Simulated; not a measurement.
Band offsets of BeTe less AlP at a (110) junction, both in the zinc blende type on the lattice of BeTe, plain interfaces, from a 12/6 superlattice relaxed at PBE. Every level ran on that geometry; hybrids on coarser meshes.

Values marked by level come from PBE (plane waves to 420 eV, PAW); HSE06 (plane waves to 420 eV, PAW); HSE06 with spin-orbit coupling (plane waves to 420 eV, PAW). Geometries and values that name no level are of the first. Values not marked SOC have no spin–orbit coupling. Its k-point mesh 6×4×1, Fermi–Dirac width 0.01 eV. HSE06 ran on meshes of its own (5×4×5, 4×3×1, 4×3×5, 4×3×4); its edges and gaps are taken over the mesh and over extra points off it, mostly where PBE has its edges.

```csv
level,valence offset (eV),conduction offset (eV),alignment
PBE,+0.35,+0.91,type II
"HSE06 edges, PBE line-up",(withheld),(withheld),(withheld)
HSE06,(withheld),(withheld),–
HSE06+SOC,(withheld),(withheld),(withheld)
```

Task: Some entries are withheld; supply them.

Result: 
- HSE06 edges, PBE line-up, valence offset (eV): +0.37
- HSE06 edges, PBE line-up, conduction offset (eV): +0.93
- HSE06 edges, PBE line-up, alignment: type II
- HSE06, valence offset (eV): +0.43
- HSE06, conduction offset (eV): +0.98
- HSE06+SOC, valence offset (eV): +0.73
- HSE06+SOC, conduction offset (eV): +0.98
- HSE06+SOC, alignment: type II

Against the last row, PBE's valence offset differs by -0.38 eV and its conduction offset by -0.07 eV (PBE less that row).
